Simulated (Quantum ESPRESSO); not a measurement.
## σyz against shear in cubic perovskite BaTiO3 (space group 221): C44 (Quantum ESPRESSO, PBE)

```xyz
5
Lattice="4.0276 0.0000 0.0000 0.0000 4.0276 0.0081 0.0000 0.0081 4.0276" Properties=species:S:1:pos:R:3 pbc="T T T"
Ba     0.0000     0.0000     0.0000
Ti     2.0138     2.0178     2.0178
O      2.0138     0.0040     2.0138
O      0.0000     2.0178     2.0178
O      2.0138     2.0138     0.0040
```

Computed with PBE, GBRV 1.5 ultrasoft (PBE) pseudopotentials (plane waves; Quantum ESPRESSO). Settings: ecutwfc = 65 Ry; ecutrho = 520 Ry; occupations = smearing; smearing = fd; degauss = 0.000734986 Ry; potentials = {Ba: ba_pbe_v1.uspp.F.UPF, Ti: ti_pbe_v1.4.uspp.F.UPF, O: o_pbe_v1.2.uspp.F.UPF}; K_POINTS = automatic 10 10 10 0 0 0; conv_thr = 1e-10 Ry; mixing_beta = 0.4. The cell above is the first row's. The rows shear the cubic cell: the yz and zy parts of the deformation are each γ/2. At γ = 0 the shear stress vanishes by symmetry. Stress is positive in tension. In all rows fractional positions and the k mesh are held.

| γ (%) | σyz (GPa) |
|---|---|
| 0.4 | 0.479 |
| 0.8 | 0.959 |
| 1.2 | 1.438 |
| 1.6 | 1.918 |
| 2.0 | 2.398 |
| 2.4 | 2.878 |
| 2.8 | ? |

**Question.** Fit σyz against γ with a straight line, and predict the withheld value at γ = 2.8.

**Answer.** With u = γ - 1.4, the rows have u = -1.0000, -0.6000, -0.2000, 0.2000, 0.6000, 1.0000. Means: u 0, σyz 1.6783. About the means, the sum of products is 3.3584 and the sum of squares of u is 2.8000; the slope is their ratio. Least squares gives σyz = 1.6783 + 1.19943·u. Residuals (row less fit): 0.0001, 0.0004, -0.0004, -0.0002, 0.0000, 0.0003; standard error 0.0003 (degrees of freedom: 4). The slope of the line, 1.19943 GPa per cent, gives C44 ≈ 100 × 1.19943 = 120 GPa, for the static lattice. At the withheld row, u = 1.4000, so σyz = 1.6783 + 1.19943 × 1.4000 = 3.3575 GPa. The calculation gives 3.360 GPa, 0.0025 GPa above the prediction (0.1 % of the range of σyz in the table). The row lies outside the fitted rows, so this is an extrapolation.

Carrying the step between the two nearest rows on in a straight line would have given 3.358, off by 0.002; series whose last step already gives the withheld value aren't shown. The reference cell has the volume at which an earlier scan in this program and functional put its minimum by a fit. This is a high-temperature phase, held here by symmetry. The runs keep the symmetry of the cell, so they don't test it for distortions. The unstrained cell stands at a pressure of -0.03 GPa, and the constants belong to that pressure. By symmetry this strain leaves no force on the atoms; the largest in the rows is 0.000 eV/Å. Spin-orbit coupling is off. Cutoffs and mesh are single choices, not tested for convergence of this quantity. Series with a scatter that would blur these digits, or in which a gap closes, are not shown. Strain series were run only where this level's volume lies within 10 % of a first guess from the measured size.
